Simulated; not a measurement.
zinc blende AgI, (110) cell, strained to Sn (AgI held in this type, which need not be the stable form; held in plane at the lattice of Sn) (the substrate's cell is 0.1 % off cubic on its mesh, so the two in-plane strains differ): strain +0.51 and +0.37 % in plane, -0.48 % along the normal after relaxing.

```
CELL_PARAMETERS angstrom
      4.71039     0.00000     0.00000
      0.00000     6.65201     0.00000
      0.00000     0.00000     4.66391
ATOMIC_POSITIONS crystal
  Ag 0.00000 0.00132 0.00000
  I  0.50000 0.24868 0.00000
  Ag 0.50000 0.50132 0.50000
  I  0.00000 0.74868 0.50000
```

Levels used, each named beside its values: PBE (plane waves to 420 eV, PAW); PBE with spin-orbit coupling (plane waves to 420 eV, PAW); HSE06 (plane waves to 420 eV, PAW); HSE06 with spin-orbit coupling (plane waves to 420 eV, PAW). Geometries and values that name no level are of the first. Values not marked SOC have no spin–orbit coupling; PBE gaps are too small against experiment. Its k-point mesh 7×5×7, Fermi–Dirac width 0.01 eV. HSE06 ran on meshes of its own (4×3×4); its edges and gaps are taken over the mesh and over extra points off it, mostly where PBE has its edges.

All levels ran on one geometry.

```csv
level,mesh,gap (eV),valence edge over the mean potential (eV),conduction edge (eV)
PBE,7×5×7,1.34,-0.29,1.05
HSE06,4×3×4,…,…,…
PBE+SOC,7×5×7,1.11,-0.06,1.05
HSE06+SOC,4×3×4,…,…,…
```

### Question
What belongs in the gaps?

### Answer

- HSE06, gap (eV): 2.50
- HSE06, valence edge over the mean potential (eV): -1.03
- HSE06, conduction edge (eV): 1.47
- HSE06+SOC, gap (eV): 2.23
- HSE06+SOC, valence edge over the mean potential (eV): -0.76
- HSE06+SOC, conduction edge (eV): 1.47
